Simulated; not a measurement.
Given:

End structure of a constructed model of the (111) surface of silicon, (√3x√3)R30° Ge adatom at T4 (bottom of the slab: 3 F on 3 bottom sites):

```yaml
crystal:
  lattice:
    - [5.80181, 3.34968, 0.00000]
    - [-5.80181, 3.34968, 0.00000]
    - [0.00000, 0.00000, 30.00000]
  atoms:
    - { symbol: Si, position: [0.00000, 0.00000, 0.32993] }
    - { symbol: Si, position: [0.33333, 0.66667, 0.32993] }
    - { symbol: Si, position: [0.66667, 0.33333, 0.32993] }
    - { symbol: Si, position: [0.00000, 0.66667, 0.35625] }
    - { symbol: Si, position: [0.33333, 0.33333, 0.35625] }
    - { symbol: Si, position: [0.66667, 0.00000, 0.35625] }
    - { symbol: Si, position: [0.00000, 0.66894, 0.43507] }
    - { symbol: Si, position: [0.33105, 0.33105, 0.43507] }
    - { symbol: Si, position: [0.66895, 0.00000, 0.43507] }
    - { symbol: Si, position: [0.00000, 0.33741, 0.46134] }
    - { symbol: Si, position: [0.33741, 0.00000, 0.46134] }
    - { symbol: Si, position: [0.66259, 0.66258, 0.46134] }
    - { symbol: Si, position: [0.00000, 0.34264, 0.54034] }
    - { symbol: Si, position: [0.34264, 0.00000, 0.54034] }
    - { symbol: Si, position: [0.65736, 0.65736, 0.54034] }
    - { symbol: Si, position: [0.00000, 0.00000, 0.55628] }
    - { symbol: Si, position: [0.33333, 0.66667, 0.57037] }
    - { symbol: Si, position: [0.66667, 0.33333, 0.57037] }
    - { symbol: Si, position: [0.00000, 0.00000, 0.63309] }
    - { symbol: Si, position: [0.33333, 0.66667, 0.65133] }
    - { symbol: Si, position: [0.66667, 0.33333, 0.65133] }
    - { symbol: Si, position: [0.00000, 0.69245, 0.67139] }
    - { symbol: Si, position: [0.30755, 0.30755, 0.67139] }
    - { symbol: Si, position: [0.69245, 0.00000, 0.67139] }
    - { symbol: F, position: [0.00000, 0.00000, 0.27594] }
    - { symbol: F, position: [0.33334, 0.66667, 0.27598] }
    - { symbol: F, position: [0.66666, 0.33333, 0.27598] }
    - { symbol: Ge, position: [0.00000, 0.00000, 0.72466] }
```

Model: 28-atom slab, 13.6 Å thick at the start with caps and adatoms (thin: gaps and levels are the slab's own), 5x5x1 mesh, Fermi-Dirac 0.025 eV, dipole correction, 6 atoms held, the rest relaxed; held to the start's symmetry, so lower structures may exist; spin-polarised, no spin-orbit, no U. The slab shows no gap over 0.04 eV on its mesh. The starting moment vanished. In PBE it is, or lies within 0.01 eV a 1x1 cell of, the lowest of the 2 structures of its composition computed so far; subsurface sites and larger cells were not tried.

Estimate the work function of the top face that PBE run with an electronic-structure code returns for this input.

4.27 eV
